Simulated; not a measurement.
```
CELL_PARAMETERS angstrom
      3.40104     0.00000     0.00000
      0.00000     3.40104     0.00000
      0.00000     0.00000    31.80107
ATOMIC_POSITIONS crystal
  B  0.00000 0.00000 0.05085
  As 0.50000 0.00000 0.08928
  B  0.50000 0.50000 0.12714
  As 0.00000 0.50000 0.16502
  B  0.00000 0.00000 0.20283
  As 0.50000 0.00000 0.24064
  B  0.50000 0.50000 0.27846
  As 0.00000 0.50000 0.31626
  B  0.00000 0.00000 0.35415
  As 0.50000 0.00000 0.39201
  B  0.50000 0.50000 0.43044
  As 0.00000 0.50000 0.46717
  In 0.00000 0.00000 0.53071
  N  0.50000 0.00000 0.57135
  In 0.50000 0.50000 0.61493
  N  0.00000 0.50000 0.65616
  In 0.00000 0.00000 0.69875
  N  0.50000 0.00000 0.74064
  In 0.50000 0.50000 0.78254
  N  0.00000 0.50000 0.82513
  In 0.00000 0.00000 0.86636
  N  0.50000 0.00000 0.90994
  In 0.50000 0.50000 0.95058
  As 0.00000 0.50000 0.01412
```

Computed with PBE (plane waves to 420 eV, PAW). Scalar-relativistic, without spin–orbit coupling; PBE gaps are too small against experiment. Its k-point mesh 9×9×1, Fermi–Dirac width 0.01 eV.

### Question
This cell holds two materials in layers. Name them, and give its gap.

### Answer
A (001) superlattice of 6 double layers of BAs and 6 of InN (both in the zinc blende type), in-plane lattice that of BAs; the last plane of InN is replaced by that of BAs, so both interfaces are alike; the cell holds B6As7In6N5 (InN held in this type, which need not be the stable form).
The strain of bulk InN held on this lattice, in plane and along the normal is -4.74 %, then +5.67 % and the PBE gap of the superlattice over the mesh and listed points off it is closed, bands overlapping by 0.7 eV, a closing that PBE's small gaps can cause.
